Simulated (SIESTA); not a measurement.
SIESTA run on rocksalt GaN (Fm-3m, 2 atoms in the cell; a high-pressure phase, not the wurtzite ground state): self-consistent single point.

Level of theory: GGA PBEsol, numerical atomic orbitals DZP, PseudoDojo PBEsol standard norm-conserving potentials (rewritten from UPF to PSML) run with SIESTA 5.4.2.

The change in words: lattice scaled by 0.98. Reference geometry:
```
CELL_PARAMETERS angstrom
      0.00000     2.13524     2.13524
      2.13524     0.00000     2.13524
      2.13524     2.13524     0.00000
ATOMIC_POSITIONS crystal
  Ga 0.00000 0.00000 0.00000
  N  0.50000 0.50000 0.50000
```

Reference input (self-consistent single point, DFT, GGA PBEsol, numerical atomic orbitals DZP, PseudoDojo PBEsol standard norm-conserving potentials (rewritten from UPF to PSML)): XC.functional = GGA; XC.authors = PBEsol; potentials = PseudoDojo PBEsol standard; PAO.BasisSize = DZP; PAO.EnergyShift = 0.01 Ry; MeshCutoff = 300 Ry; kgrid.MonkhorstPack = 9 9 9; OccupationFunction = FD; ElectronicTemperature = 580.23 K; MaxSCFIterations = 150; SCF.Mixer.Method = Broyden; SCF.Mixer.Weight = 0.1. This run's input differs from it in these lines:

```diff
@@ -12,5 +12,5 @@
 %block LatticeVectors
-     0.000000000    2.135235000    2.135235000
-     2.135235000    0.000000000    2.135235000
-     2.135235000    2.135235000    0.000000000
+     0.000000000    2.092530000    2.092530000
+     2.092530000    0.000000000    2.092530000
+     2.092530000    2.092530000    0.000000000
 %endblock LatticeVectors
@@ -19,3 +19,3 @@
      0.000000000    0.000000000    0.000000000  1
-     2.135235000    2.135235000    2.135235000  2
+     2.092530000    2.092530000    2.092530000  2
 %endblock AtomicCoordinatesAndAtomicSpecies
```

Output (repeated stretches shortened):

```
        iscf     Eharris(eV)        E_KS(eV)     FreeEng(eV)     dDmax    Ef(eV) dHmax(eV)
   scf:    1    -2345.731640    -2356.021099    -2356.021099  1.295999 -5.450777  6.950439
   scf:    2    -2357.883141    -2356.999196    -2356.999196  0.046372 -5.165880  5.034345
   scf:    3    -2358.563996    -2358.148122    -2358.148126  0.126932 -4.790642  1.203849
   scf:    4    -2358.172109    -2358.160542    -2358.160546  0.036436 -4.867953  0.736145
   scf:    5    -2358.172257    -2358.167065    -2358.167073  0.044865 -4.968153  0.006237
   [... 4 lines left out ...]
   scf:   10    -2358.167074    -2358.167073    -2358.167082  0.000270 -4.969320  0.000258
   scf:   11    -2358.167073    -2358.167073    -2358.167082  0.000079 -4.969348  0.000080
   scf:   12    -2358.167073    -2358.167073    -2358.167082  0.000019 -4.969350  0.000062
   scf:   13    -2358.167073    -2358.167073    -2358.167082  0.000003 -4.969347  0.000049
SCF Convergence by DM+H criterion
max |DM_out - DM_in|         :     0.0000033906
max |H_out - H_in|      (eV) :     0.0000485721
SCF cycle converged after 13 iterations

Using DM_out to compute the final energy and forces

siesta: E_KS(eV) =            -2358.1671

siesta: E_KS - E_eggbox =     -2358.1671

siesta: Atomic forces (eV/Ang):
     1    0.000000    0.000000   -0.000000
     2    0.000000   -0.000000    0.000000
   Tot    0.000000    0.000000   -0.000000
   Max    0.000000
   Res    0.000000    sqrt( Sum f_i^2 / 3N )
   Max    0.000000    constrained

Stress tensor Voigt[x,y,z,yz,xz,xy] (kbar):     -102.39     -102.39     -102.39       -0.81       -0.81       -0.81
(Free)E + p*V (eV/cell)    -2356.9960
Target enthalpy (eV/cell)    -2358.1671

siesta: Program's energy decomposition (eV):
siesta: FreeEng =     -2358.167082

   [... lines left out ...]
siesta:    -0.063907   -0.000503   -0.000503
siesta:    -0.000503   -0.063907   -0.000503
siesta:    -0.000503   -0.000503   -0.063907

siesta: Cell volume =         18.325046 Ang**3

siesta: Pressure (static):
siesta:                Solid            Molecule  Units
siesta:           0.00069603          0.00069603  Ry/Bohr**3
siesta:           0.06390674          0.06390674  eV/Ang**3
siesta:         102.38988977        102.38988977  kBar
```

The run converged in 13 iterations. Against the reference run the free energy rises by 8.1 meV/atom, the pressure goes from -5.08 to 10.24 GPa and the gap on the mesh goes from 0.459 to 0.835 eV.

The starting cell comes from a database of computed structures (which also holds hypothetical and non-ambient phases and stackings), without a prior relaxation at this level. For this run, on top of that: lattice scaled by 0.98. Values carry the incompleteness of an atom-centred basis. With a pressure of about 10 GPa the cell is away from its equilibrium volume at this level.

Cost on one core of a shared machine: roughly 50 s.
